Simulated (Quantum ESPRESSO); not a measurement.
Output of a Quantum ESPRESSO run (abridged):

```
     file Zr.pbe-spn-rrkjus_psl.1.0.0.UPF: wavefunction(s)  4S renormalized
     Message from routine setup:
     using ibrav=0 with symmetry is DISCOURAGED, use correct ibrav instead
     G-vector sticks info
     --------------------
     sticks:   dense  smooth     PW     G-vecs:    dense   smooth      PW
     Sum        1135     745    211                49813    27187    4247

     bravais-lattice index     =            0
     lattice parameter (alat)  =       7.0259  a.u.
     unit-cell volume          =     491.5486 (a.u.)^3
     number of atoms/cell      =            3
     number of atomic types    =            2
     number of electrons       =        24.00
     number of Kohn-Sham states=           16
     kinetic-energy cutoff     =      55.0000  Ry
     charge density cutoff     =     330.0000  Ry
     scf convergence threshold =      1.0E-10
     mixing beta               =       0.7000
     number of iterations used =            8  plain     mixing
     Exchange-correlation= PBE
                           (   1   4   3   4   0   0   0)

     crystal axes: (cart. coord. in units of alat)
               a(1) = (   1.000000   0.000000   0.000000 )
               a(2) = (  -0.500000   0.866025   0.000000 )
               a(3) = (   0.000000   0.000000   1.636537 )

     reciprocal axes: (cart. coord. in units 2 pi/alat)
               b(1) = (  1.000000  0.577350 -0.000000 )
               b(2) = (  0.000000  1.154701  0.000000 )
               b(3) = (  0.000000 -0.000000  0.611046 )

     ./Zr.pbe-spn-rrkjus_psl.1.0.0.UPF
     Pseudo is Ultrasoft + core correction, Zval = 12.0
     Using radial grid of 1225 points,  6 beta functions with:
     Q(r) pseudized with 0 coefficients

     ./S.pbe-n-rrkjus_psl.1.0.0.UPF
     Pseudo is Ultrasoft + core correction, Zval =  6.0
     Using radial grid of 1151 points,  6 beta functions with:
     Q(r) pseudized with 0 coefficients

     atomic species   valence    mass     pseudopotential
     Zr               12.00    91.22400     Zr( 1.00)
     S                 6.00    32.06000     S ( 1.00)

     12 Sym. Ops., with inversion, found

   Cartesian axes

     site n.     atom                  positions (alat units)
         1        Zr     tau(   1) = (   0.0000000   0.0000000   0.0000000  )
         2        S      tau(   2) = (   0.5000000   0.2886751   1.2471885  )
         3        S      tau(   3) = (   0.0000000   0.5773503   0.3893485  )

     number of k points=    12  Gaussian smearing, width (Ry)=  0.0007
                       cart. coord. in units 2pi/alat
        k(    1) = (   0.0000000   0.0000000   0.0000000), wk =   0.0266667
        k(    2) = (   0.0000000   0.0000000   0.2036821), wk =   0.0533333
        k(    3) = (   0.0000000   0.2309401   0.0000000), wk =   0.1600000
   [... 9 lines left out ...]

     Dense  grid:    49813 G-vectors     FFT dimensions: (  45,  45,  72)

     Smooth grid:    27187 G-vectors     FFT dimensions: (  36,  36,  60)

     Initial potential from superposition of free atoms

     starting charge      23.9978, renormalised to      24.0000

     Self-consistent Calculation

     iteration #  1     ecut=    55.00 Ry     beta= 0.70
     Davidson diagonalization with overlap
     ethr =  1.00E-02,  avg # of iterations =  2.8

     Threshold (ethr) on eigenvalues was too large:
     Diagonalizing with lowered threshold

     Davidson diagonalization with overlap
     ethr =  9.34E-04,  avg # of iterations =  1.7

     total energy              =    -141.52209217 Ry
     estimated scf accuracy    <       0.22327146 Ry

     iteration #  2     ecut=    55.00 Ry     beta= 0.70
     Davidson diagonalization with overlap
     ethr =  9.30E-04,  avg # of iterations =  4.0

     total energy              =    -141.49079943 Ry
     estimated scf accuracy    <       0.49780636 Ry

     iteration #  3     ecut=    55.00 Ry     beta= 0.70
     Davidson diagonalization with overlap
     ethr =  9.30E-04,  avg # of iterations =  2.7

     total energy              =    -141.60674544 Ry
     estimated scf accuracy    <       0.04589454 Ry

   [... 7 blocks of this kind left out ...]

     iteration # 11     ecut=    55.00 Ry     beta= 0.70
     Davidson diagonalization with overlap
     ethr =  5.05E-12,  avg # of iterations =  4.8

     total energy              =    -141.61293230 Ry
     estimated scf accuracy    <          1.5E-10 Ry

     iteration # 12     ecut=    55.00 Ry     beta= 0.70
     Davidson diagonalization with overlap
     ethr =  6.24E-13,  avg # of iterations =  2.5

     End of self-consistent calculation

          k = 0.0000 0.0000 0.0000 (  3405 PWs)   bands (ev):

   -42.8685 -20.9101 -20.7690 -20.7690  -6.2495  -4.9158   2.1206   3.5176
     3.5176   6.1336   6.1336   6.1867   7.7914   7.7914   8.6077  11.1250

          k = 0.0000 0.0000 0.2037 (  3387 PWs)   bands (ev):

   -42.8684 -20.9104 -20.7690 -20.7690  -6.1246  -5.1093   2.6856   3.5375
     3.5375   5.1243   6.0633   6.0633   7.7736   7.7736   8.8505  11.3231

   [... 10 blocks of this kind left out ...]

     the Fermi energy is     6.5982 ev

!    total energy              =    -141.61293230 Ry
     estimated scf accuracy    <          2.6E-11 Ry
     smearing contrib. (-TS)   =      -0.00000000 Ry
     internal energy E=F+TS    =    -141.61293230 Ry

     The total energy is F=E-TS. E is the sum of the following terms:
     one-electron contribution =     -56.56674026 Ry
     hartree contribution      =      35.63783349 Ry
     xc contribution           =     -28.13329475 Ry
     ewald contribution        =     -92.55073078 Ry

     convergence has been achieved in  12 iterations

     Forces acting on atoms (cartesian axes, Ry/au):

     atom    1 type  1   force =     0.00000000    0.00000000    0.00000000
     atom    2 type  2   force =    -0.00000000   -0.00000000    0.00726526
     atom    3 type  2   force =     0.00000000    0.00000000   -0.00726526

     Total force =     0.010275     Total SCF correction =     0.000015

          total   stress  (Ry/bohr**3)                   (kbar)     P=      -11.95
  -0.00010565   0.00000000   0.00000000          -15.54        0.00        0.00
   0.00000000  -0.00010565   0.00000000            0.00      -15.54        0.00
   0.00000000   0.00000000  -0.00003235            0.00        0.00       -4.76

   JOB DONE.
```

What input produced this log?

Other spellings and defaults could give the same log, and not every line can be read from it. The input that was run (DFT, PBE, plane waves, PSlibrary ultrasoft (PBE, semicore) pseudopotentials):

```fortran
&CONTROL
 calculation = 'scf'
 prefix = 'zrs2'
 outdir = './work'
 pseudo_dir = './'
 tprnfor = .true.
 tstress = .true.
/
&SYSTEM
 ibrav = 0
 nat = 3
 ntyp = 2
 ecutwfc = 55
 ecutrho = 330
 occupations = 'smearing'
 smearing = 'gaussian'
 degauss = 0.000734986
/
&ELECTRONS
 conv_thr = 1.0d-10
/
ATOMIC_SPECIES
Zr    91.2240  Zr.pbe-spn-rrkjus_psl.1.0.0.UPF
S     32.0600  S.pbe-n-rrkjus_psl.1.0.0.UPF
ATOMIC_POSITIONS {alat}
Zr    0.0000000000    0.0000000000    0.0000000000
S     0.5000000000    0.2886751346    1.2471885320
S     0.0000000000    0.5773502692    0.3893485332
K_POINTS {automatic}
5 5 3  0 0 0
CELL_PARAMETERS {angstrom}
   3.7179579549     0.0000000000     0.0000000000
  -1.8589789774     3.2198460391     0.0000000000
   0.0000000000     0.0000000000     6.0845760000
```

The starting cell comes from a database of computed structures (which also holds hypothetical and non-ambient phases and stackings), without a prior relaxation at this level. Its lattice was rescaled by a random factor within 2.5 % of one.
